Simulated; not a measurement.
**The (0001) surface of alpha Ga2O3 (a metastable polymorph) in its 1x1 cell (cut with top plane Ga, bottom plane Ga), outermost plane spacing 0.83 Å in the ideal cut**

Computed with r2SCAN, at the PBE geometry (plane waves to 500 eV, PAW).

Model: 25-atom slab, Ga10O15, 10.7 Å thick at the start, 6x6x1 mesh, Fermi-Dirac 0.025 eV, dipole correction, single point; on the structure that PBE left under its start's symmetry; no spin, no spin-orbit, no U.

The surface energy (mean of both faces) comes out as 1.12 J/m^2 and the ionisation potential (bulk valence edge below the top vacuum level) is 6.95 eV. The electron affinity (the ionisation potential less the bulk band gap) is 3.87 eV and the gap of the slab on its k-mesh is 3.23 eV. The highest filled level below the top vacuum level is 7.15 eV and the cost comes out as around 2.9 core-minutes (rough).
